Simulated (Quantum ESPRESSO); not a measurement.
# σxx against uniaxial strain in rock-salt CaO (space group 225): C11 (Quantum ESPRESSO, PBEsol)

```yaml
crystal:
  lattice:
    - [0.00000, 2.38439, 2.38439]
    - [2.34862, 0.00000, 2.38439]
    - [2.34862, 2.38439, 0.00000]
  atoms:
    - { symbol: Ca, position: [0.00000, 0.00000, 0.00000] }
    - { symbol: O, position: [0.50000, 0.50000, 0.50000] }
```

Computed with PBEsol, GBRV 1.5 ultrasoft (PBESOL) pseudopotentials (plane waves; Quantum ESPRESSO). Settings: ecutwfc = 52 Ry; ecutrho = 260 Ry; occupations = smearing; smearing = fermi-dirac; degauss = 0.000734986 Ry; potentials = {Ca: ca_pbesol_v1.uspp.F.UPF, O: o_pbesol_v1.2.uspp.F.UPF}; K_POINTS = automatic 14 14 14 0 0 0; conv_thr = 1e-10 Ry; mixing_beta = 0.3. The cell above is the first row's. The rows stretch one cube axis (x) by the strain ε and hold the other two. Stress is positive in tension. In all rows fractional positions and the k mesh are held.

| ε (%) | σxx (GPa) |
|---|---|
| -1.5 | -3.61 |
| -1.0 | -2.27 |
| -0.5 | -1.02 |
| 0.0 | 0.16 |
| 0.5 | 1.26 |
| 1.0 | 2.30 |
| 1.5 | 3.26 |
| 2.0 | ? |

Fit σxx against ε with a parabola, and predict the withheld value at ε = 2.0.

Least squares gives σxx = 0.160 + 2.2879·ε - 0.1481·ε². Residuals (row less fit): -0.005, 0.006, 0.001, 0.000, -0.007, 0.000, 0.001; standard error 0.005 (degrees of freedom: 4). The slope at ε = 0, 2.2879 GPa per cent, gives C11 ≈ 100 × 2.2879 = 229 GPa, for the static lattice. At the withheld row, σxx = 0.160 + 2.2879 × 2.0 - 0.1481 × 2.0² = 4.143 GPa. The calculation gives 4.17 GPa, 0.027 GPa above the prediction (0.3 % of the range of σxx in the table). The row lies outside the fitted rows, so this is an extrapolation. From the scatter of the fitted rows alone, a prediction at this place has a standard error of 0.010 GPa, so the miss is 2.8 times that.

Carrying the step between the two nearest rows on in a straight line would have given 4.22, off by 0.05; series whose last step already gives the withheld value aren't shown. The reference cell has the volume at which an earlier scan in this program and functional put its minimum by a fit. The runs keep the symmetry of the cell, so they don't test it for distortions. The unstrained cell stands at a pressure of -0.16 GPa, and the constants belong to that pressure. By symmetry this strain leaves no force on the atoms; the largest in the rows is 0.000 eV/Å. Cutoffs and mesh are single choices, not tested for convergence of this quantity. Series with a scatter that would blur these digits, or in which a gap closes, are not shown. Strain series were run only where this level's volume lies within 10 % of a first guess from the measured size.
